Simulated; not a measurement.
(ZnO)7/(NbN)7 rock salt (110) superlattice on NbN (ZnO and NbN held in this type, which need not be the stable form) (the substrate's cell is 0.2 % off cubic on its mesh, so the two in-plane strains differ)

A (110) superlattice of 7 layers of ZnO and 7 of NbN (both in the rock salt type), in-plane lattice that of NbN; the cell holds Zn7O7Nb7N7 (ZnO and NbN held in this type, which need not be the stable form); the substrate's cell, relaxed on its own mesh, departs from cubic by 0.2 %. NbN is a metal, and barriers are from its Fermi level to the edges of the other layer. PBE gives bulk ZnO strained to this lattice a gap of only 0.56 eV, less than the hole barrier below, so the Fermi level lies above ZnO's bulk conduction-band edge. Electrons can then spill into the ZnO and shift the line-up, so the hole barrier is not that of an ordinary Schottky contact with the Fermi level in the gap.

Calculation: PBE (plane waves to 420 eV, PAW). Spin–orbit coupling is left out; the runs are not spin-polarised. Its k-point mesh 12×8×2, Fermi–Dirac width 0.05 eV.

| Quantity | Value |
|---|---|
| period | 21.74 Å |
| in-plane lattice vector | 3.128 Å |
| strain of bulk ZnO held on this lattice, in plane and along the normal | +2.18 and +2.00 %, then -1.73 % |
| hole barrier (PBE) | 2.29 eV |

```
CELL_PARAMETERS angstrom
      3.12838     0.00000     0.00000
      0.00000     4.41669     0.00000
      0.00000     0.00000    21.74093
ATOMIC_POSITIONS crystal
  Zn 0.00000 0.00000 0.00233
  O  0.00000 0.50000 0.99677
  Zn 0.50000 0.50000 0.07186
  O  0.50000 0.00000 0.07128
  Zn 0.00000 0.00000 0.14098
  O  0.00000 0.50000 0.13932
  Zn 0.50000 0.50000 0.21009
  O  0.50000 0.00000 0.21009
  Zn 0.00000 0.00000 0.27921
  O  0.00000 0.50000 0.28086
  Zn 0.50000 0.50000 0.34833
  O  0.50000 0.00000 0.34891
  Zn 0.00000 0.00000 0.41785
  O  0.00000 0.50000 0.42342
  Nb 0.50000 0.50000 0.50063
  N  0.50000 0.00000 0.48804
  Nb 0.00000 0.00000 0.56102
  N  0.00000 0.50000 0.57025
  Nb 0.50000 0.50000 0.64108
  N  0.50000 0.00000 0.63568
  Nb 0.00000 0.00000 0.71009
  N  0.00000 0.50000 0.71009
  Nb 0.50000 0.50000 0.77911
  N  0.50000 0.00000 0.78451
  Nb 0.00000 0.00000 0.85917
  N  0.00000 0.50000 0.84994
  Nb 0.50000 0.50000 0.91956
  N  0.50000 0.00000 0.93215
```
